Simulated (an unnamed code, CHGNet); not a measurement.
For corundum Ti2O3, the machine-learned potential CHGNet-r²SCAN (trained on r²SCAN data) gives:

| Property | Value |
|---|---|
| lattice constant a | 5.115 Å |
| lattice parameter c | 13.727 Å |

### Question
What does r²SCAN (unnamed code, PAW) give for the same quantities?

### Answer

- lattice constant a: 5.093 Å (decreases by 0.4 %)
- lattice parameter c: 13.776 Å (rises by 0.4 %)

Changes are worked out from the printed values.

Unless a cell is named, each level is at its own relaxed cell (CHGNet-r²SCAN 10.37, r²SCAN 10.31 Å³/atom).

Caveats: the r²SCAN run was started antiferromagnetic but lost its moments, so its cell is that of a non-magnetic state with a closed gap; other magnetic states may give another cell. The unnamed code's density-functional and Hartree–Fock values are scalar-relativistic unless marked +SOC, with PAW data made under PBE.
